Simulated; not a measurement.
Adsorption energy and surface dipole of H2 on the 1x1 (100) surface of beta Ga2O3 (cut with top plane Ga + 2 O), one in a 2x1 cell, started at the site 'top Ga', worked from the runs' numbers; total energies count from the potentials' own zero.

Host crystal: beta Ga2O3, with a band gap (PBE, scalar-relativistic without spin-orbit coupling).

These are PBE with D3(BJ) dispersion (plane waves to 420 eV, PAW) values and carry that method's errors.

Slab: 42 atoms, 10.2 Å thick at the start under the adsorbate (thin: gaps and levels are the slab's own); k 3x4x1, smearing 0.01 eV, dipole-corrected; 20 atoms held, the rest relaxed; held to the start's symmetry, so lower structures may exist; no spin, no spin-orbit, no U. At the end no host atom lies within bonding distance. In D3-corrected PBE it is, or lies within 0.03 eV of, the lowest of the starts that converged.

```tsv
quantity	value
slab with the adsorbate	-74196.540 eV
clean slab, same cell and mesh	-74164.705 eV
reference, H2(g)	-31.747 eV
area of the cell	36.24 Å²
change of the step from the bottom to the top vacuum level	-0.208 eV
```

### Question
What is the adsorption energy against this reference?

### Answer
E(slab + adsorbate) − E(slab) − E(reference) = -0.09 eV, so in this state the adsorbate is more stable than in the reference, at a coverage of 2.76 a nm².

### Question
What dipole does adsorption add to the slab along the outward normal (Helmholtz relation, ε₀ = 0.005526 e/(V·Å))?

### Answer
p = −ε₀·A·ΔV = 0.042 e·Å = 0.20 D; its positive end points to the vacuum, which lowers the vacuum level.
